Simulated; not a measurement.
A set of related cells and their size of the site moment on Ru.

Cell A: a sheet of composition Ru2, 2 atoms, hexagonal cell of 3.96 Å (13.6 Å²), symmetry P6/mmm, 0.0 Å thick under 16 Å of vacuum, in-plane vectors relaxed; planes from bottom to top: Ru2, all atoms in one plane; a model cell; spin state with PBE: no moments, k-point mesh 18×18×1.
```
Ru
1.0
    3.96208     0.00000     0.00000
   -1.98104     3.43126     0.00000
    0.00000     0.00000    16.00000
Ru
2
Direct
  0.33333   0.66667   0.50000
  0.66667   0.33333   0.50000
```

Cell B: a sheet of composition Ru, 1 atom, square cell of 2.38 Å (5.7 Å²), symmetry P4/mmm, 0.0 Å thick under 16 Å of vacuum, in-plane vectors relaxed; planes from bottom to top: Ru; a model cell; spin state with PBE: no moments, k-point mesh 24×24×1.
```
Ru
1.0
    2.38064     0.00000     0.00000
    0.00000     2.38064     0.00000
    0.00000     0.00000    16.00000
Ru
1
Direct
  0.00000   0.00000   0.50000
```

Cell C: a sheet of composition Ru, 1 atom, hexagonal cell of 2.54 Å (5.6 Å²), symmetry P6/mmm, 0.0 Å thick under 16 Å of vacuum, in-plane vectors relaxed; planes from bottom to top: Ru; a model cell; spin state with PBE: net moment 1.0 μB a cell, k-point mesh 30×30×1.
```yaml
crystal:
  lattice:
    - [2.54201, 0.00000, 0.00000]
    - [-1.27101, 2.20145, 0.00000]
    - [0.00000, 0.00000, 16.00000]
  atoms:
    - { symbol: Ru, position: [0.00000, 0.00000, 0.50000] }
```

All numbers come from an electronic-structure code, plane waves with PAW, the program's default PAW set, cutoff 420 eV. The structures are at rest with PBE. Neutral cells; Fermi-Dirac smearing of at most 0.10 eV in the solids, energies taken to zero width. Spin states are those reached from the starting moments, not proven ground states. A dispersion term ran beside these levels; it doesn't touch the electrons. Spin density integrated in a sphere around each atom; mean over the atoms, with the range where they differ.

Values (μB):

| cell | PBE |
|---|---|
| A | 0.00 |
| B | 0.00 |
| C | 0.77 |

With PBE the value is lowest for A and B and highest for C.
